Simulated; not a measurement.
A computed series for ZnO: alloy series

Take ZnO in the wurtzite structure (space group P6_3mc, No. 186; a = 3.280 Å, c = 5.293 Å) as the base.

The other end (x = 1) is ZnS in the wurtzite structure (space group P6_3mc, No. 186): 20.19 Å³/atom, gap 2.08 eV.

S replaces a fraction x of O; each row is one arrangement (x, atoms in the cell, starting space group or random), fully relaxed.

Calculations: PBE (PAW; 420 eV plane waves; no spin-orbit coupling).

Notes on the quantities. mixing energy: to 0.01 eV only: unlike meshes or grids; deviation of the volume from the linear: Vegard-type) interpolation.

| change | mixing energy | deviation of the volume from the linear | band gap |
|---|---|---|---|
| base | – | – | 0.74 eV |
| x(S) = 0.333, 12 atoms, P31m | ? | ? | ? |
| x(S) = 0.333, 12 atoms, R3 | +94 meV/atom | -2.0 % | 0.64 eV |
| x(S) = 0.333, 12 atoms, P3m1 | +0.11 eV/atom | -1.6 % | zero |
| x(S) = 0.5, 8 atoms, Cm | +104 meV/atom | -2.2 % | 0.64 eV |
| x(S) = 0.667, 12 atoms, Cm | +92 meV/atom | -1.4 % | 0.38 eV |
| x(S) = 0.667, 12 atoms, Cmc2_1 | +93 meV/atom | -1.7 % | 0.79 eV |
| x(S) = 0.833, 12 atoms, P31m | +33 meV/atom | -1.3 % | 1.42 eV |

Question: What belongs in the blanks?

Answer: 
- x(S) = 0.333, 12 atoms, P31m, mixing energy: +85 meV/atom
- x(S) = 0.333, 12 atoms, P31m, deviation of the volume from the linear: -1.9 %
- x(S) = 0.333, 12 atoms, P31m, band gap: 0.61 eV

These are small ordered cells, not random alloys; other orderings at the same x differ. Whether these cells are dynamically stable was not tested. All final runs are without spin polarisation. The zero or small gap of Zn3SO2 can change with the level of theory.
